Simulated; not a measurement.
The size of the site moment on Fe in a series of structures.

Cell A: a supercell of 32 sites of Fe (bcc, Im-3m) with four times Cu on a Fe site (6 Cu at 2.45–2.50 Å and 2 Fe at 2.50 Å); the closest two of these centres are 2.5 Å apart, the farthest 2.9 Å, k-point mesh 13×9×1.
```xyz
32
Lattice="2.8318 0.0000 0.0000 0.0000 4.0048 0.0000 0.0000 0.0000 32.0386" Properties=species:S:1:pos:R:3 pbc="T T T"
Cu     0.0000     2.0024    -0.0292
Cu     1.4159     0.0000    -0.0292
Cu     0.0000     0.0000     2.0316
Cu     1.4159     2.0024     2.0316
Fe     0.0000     2.0024     4.0926
Fe     1.4159     0.0000     4.0926
Fe     0.0000     0.0000     6.0857
Fe     1.4159     2.0024     6.0857
Fe     0.0000     2.0024     8.0839
Fe     1.4159     0.0000     8.0839
Fe     0.0000     0.0000    10.0673
Fe     1.4159     2.0024    10.0673
Fe     0.0000     2.0024    12.0532
Fe     1.4159     0.0000    12.0532
Fe     0.0000     0.0000    14.0394
Fe     1.4159     2.0024    14.0394
Fe     0.0000     2.0024    16.0272
Fe     1.4159     0.0000    16.0272
Fe     0.0000     0.0000    18.0139
Fe     1.4159     2.0024    18.0139
Fe     0.0000     2.0024    20.0016
Fe     1.4159     0.0000    20.0016
Fe     0.0000     0.0000    21.9879
Fe     1.4159     2.0024    21.9879
Fe     0.0000     2.0024    23.9738
Fe     1.4159     0.0000    23.9738
Fe     0.0000     0.0000    25.9571
Fe     1.4159     2.0024    25.9571
Fe     0.0000     2.0024    27.9553
Fe     1.4159     0.0000    27.9553
Fe     0.0000     0.0000    29.9485
Fe     1.4159     2.0024    29.9485
```

Cell B: a supercell of 32 sites of Fe (bcc, Im-3m) with two times Cu on a Fe site (6 Cu at 2.45–2.49 Å and 2 Fe at 2.49 Å); two times Cu on a Fe site (8 Cu at 2.45–2.49 Å) and more; the closest two of these centres are 2.5 Å apart, the farthest 6.4 Å, k-point mesh 13×9×1.
```
CuFe3
1.0
    2.83184     0.00000     0.00000
    0.00000     4.00483     0.00000
    0.00000     0.00000    32.03862
Cu Fe
8 24
Direct
  0.00000   0.50000   0.99813
  0.50000   0.00000   0.99813
  0.00000   0.00000   0.06193
  0.50000   0.50000   0.06193
  0.00000   0.50000   0.12557
  0.50000   0.00000   0.12557
  0.00000   0.00000   0.18937
  0.50000   0.50000   0.18937
  0.00000   0.50000   0.25341
  0.50000   0.00000   0.25341
  0.00000   0.00000   0.31541
  0.50000   0.50000   0.31541
  0.00000   0.50000   0.37758
  0.50000   0.00000   0.37758
  0.00000   0.00000   0.43926
  0.50000   0.50000   0.43926
  0.00000   0.50000   0.50105
  0.50000   0.00000   0.50105
  0.00000   0.00000   0.56284
  0.50000   0.50000   0.56284
  0.00000   0.50000   0.62466
  0.50000   0.00000   0.62466
  0.00000   0.00000   0.68645
  0.50000   0.50000   0.68645
  0.00000   0.50000   0.74824
  0.50000   0.00000   0.74824
  0.00000   0.00000   0.80992
  0.50000   0.50000   0.80992
  0.00000   0.50000   0.87209
  0.50000   0.00000   0.87209
  0.00000   0.00000   0.93409
  0.50000   0.50000   0.93409
```

Computed with an electronic-structure code (plane waves, PAW), the program's default PAW set, cutoff 420 eV, 500 eV for r2SCAN. The structures are at rest with PBE, within the held lattices; other levels are single points on them. Neutral cells; Fermi-Dirac smearing of at most 0.10 eV in the solids, energies taken to zero width. The lattices are those relaxed with PBE, so at other levels the solids can be strained, which adds to the spread. Larger cells are relaxed from a start prepared with the learned potential CHGNet, on a coarser mesh till forces fall under 0.03 eV/Å, which some starts already meet. No structure search was made; lower ones may exist. Spin states are those reached from the starting moments, not proven ground states. Values are for these cell sizes. A dispersion term ran beside these levels; it doesn't touch the electrons. Spin density integrated in a sphere around each atom; mean over the atoms, with the range where they differ.

Give the size of the site moment on Fe (μB) at the level r2SCAN, cell by cell.


```csv
cell,r2SCAN
A,2.74 (2.73 to 2.80)
B,2.74 (2.73 to 2.81)
```

With r2SCAN the value differs by no more than 0 μB between the cells.

And at the other levels?


```
system                  PBE
------  -------------------
A       2.23 (2.18 to 2.39)
B       2.23 (2.17 to 2.39)
```

With PBE the value differs by no more than 0 μB between the cells.

The program is a first-principles code.
